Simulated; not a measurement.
Consider Mg$_{2}$Sn (space group Fm-3m, No. 225; a = 6.762 Å).

The change: every Sn is replaced by Si; the structure is relaxed again.

Levels (PAW): r2SCAN (500 eV, no SOC); HSE06+SOC (420 eV, spin-orbit coupling included).

The geometry is relaxed with r2SCAN.

| Item | Result |
|---|---|
| r2SCAN valence-band top at Γ | 0.00, 0.00, 0.00 eV |
| r2SCAN lowest conduction level above the VBM at special points | X 0.45 eV; K 1.01 eV; U 1.01 eV; Γ 2.50 eV |

**Question.** Predict the valence-band top at Γ and lowest conduction level above the VBM at special points from HSE06+SOC.

**Answer.** The valence-band top at Γ (three highest Kramers pairs, from the VBM) goes from 0.00, 0.00, 0.00 eV to 0.00, 0.00, -0.04 eV; the lowest conduction level above the VBM at special points becomes X 0.55 eV; K 1.13 eV; U 1.13 eV; Γ 2.52 eV (r2SCAN: X 0.45 eV; K 1.01 eV; U 1.01 eV; Γ 2.50 eV). The threefold valence maximum splits by Δso ≈ 36 meV.

Single points use the geometry relaxed with r2SCAN. HSE06 was sampled on its mesh, a few special points and the semilocal edge points, so its gap is an upper bound. Differences between runs with and without spin-orbit coupling are approximate. The levels and masses belong to the bands next to the band gap. Whether these cells are dynamically stable was not tested.
